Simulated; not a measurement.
# Effective masses and thermopower of InP under load (space group Imm2)

Input:

```yaml
crystal:
  lattice:
    - [0.05418, 2.99302, 2.87746]
    - [2.99302, 0.05418, 2.87746]
    - [3.04720, 3.04720, 0.00000]
  atoms:
    - { symbol: In, position: [0.00308, 0.00308, 0.99692] }
    - { symbol: P, position: [0.24692, 0.24692, 0.25308] }
```

Method: PBE with spin-orbit coupling, rigid bands (plane waves, PAW). Condition of this run: uniaxial stress along [110] of -3 GPa (compression positive) (the target of the relaxation). How the cell was made: cell and atoms relaxed with PBEsol, then loaded as said.

```
Item                                                                                                                                                                  Value
---------------------------------------------------------------------------------------------------------------------------------------  ----------------------------------
band gap                                                                                                                                                            0.45 eV
electron conductivity mass (300 K, dilute)                                                                                               0.061 (x), 0.061 (y), 0.051 (z) mₑ
hole conductivity mass (300 K, dilute)                                                                                                      0.52 (x), 0.52 (y), 0.34 (z) mₑ
effective density of states N_c (300 K)                                                                                                                         3.0e17 cm⁻³
effective density of states N_v (300 K)                                                                                                                         7.3e18 cm⁻³
density-of-states mass, electrons                                                                                                                                  0.053 mₑ
density-of-states mass, holes                                                                                                                                       0.44 mₑ
Seebeck coefficient, n-type 1e19 cm⁻³, 300 K                                                                                                                       -44 μV/K
Seebeck coefficient, p-type 1e19 cm⁻³, 300 K                                                                                                                       265 μV/K
best p-type power factor at 300 K for τ = 10 fs (best axis; densities from 1e16 to 1e21 cm⁻³ tried, whether or not they can be reached)        10.5 μW/(cm·K²) at 3e20 cm⁻³
```

Rigid bands; masses and Seebeck coefficients take one relaxation time τ for all states and one kind of carrier; polarons and phonon drag are left out. Geometry: cell and atoms relaxed with PBEsol.

This is ordinary zincblende InP (space group No. 216 without load), pulled along [110], which lowers its symmetry to Imm2; it is not another phase. The axes x, y and z are the cubic ones. The pull lies midway between x and y, so these two are equivalent, but the hole masses along [110] and [1-10] differ from each other.
